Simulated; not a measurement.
Input:

End structure of N on the 1x1 (111) surface of fcc Pt, one in a 2x2 cell, started at the site 'hollow Pt-Pt-Pt over Pt at depth 4.6 Å':

```
CELL_PARAMETERS angstrom
      5.61443     0.00000     0.00000
     -2.80721     4.86224     0.00000
      0.00000     0.00000    26.00000
ATOMIC_POSITIONS crystal
  Pt 0.16667 0.33333 0.36788
  Pt 0.16667 0.83333 0.36788
  Pt 0.66667 0.33333 0.36788
  Pt 0.66667 0.83333 0.36788
  Pt 0.33333 0.16667 0.45641
  Pt 0.33333 0.66667 0.45641
  Pt 0.83333 0.16667 0.45641
  Pt 0.83333 0.66667 0.45641
  Pt 0.00107 0.00054 0.54352
  Pt 0.00000 0.50000 0.54732
  Pt 0.49946 0.00054 0.54352
  Pt 0.49946 0.49893 0.54352
  Pt 0.16216 0.33784 0.63693
  Pt 0.16216 0.82431 0.63693
  Pt 0.67569 0.33784 0.63693
  Pt 0.66667 0.83333 0.63009
  N  0.33333 0.16667 0.67591
```

Set-up: 17 atoms, 6.9 Å thick at the start under the adsorbate (thin: gaps and levels are the slab's own); mesh 6x6x1; 0.1 eV smearing; dipole correction on; 8 atoms held, the rest relaxed; start symmetry kept, larger cells not searched; no spin, no spin-orbit, no U, no dispersion correction. At the end it is bonded to 3 Pt. In PBE it is, or lies within 0.03 eV of, the lowest of the starts that converged.

A negative adsorption energy means that the adsorbate is more stable on the surface than in its reference.

Predict the change of the step from the bottom to the top vacuum level, against the clean slab from PBE.

0.087 eV

What is the computed work function of the top face (PBE)?

5.77 eV

Estimate the change of the work function that PBE returns for this input.

0.094 eV

What is the computed adsorption energy against ½ N2(g) (PBE)?

0.41 eV
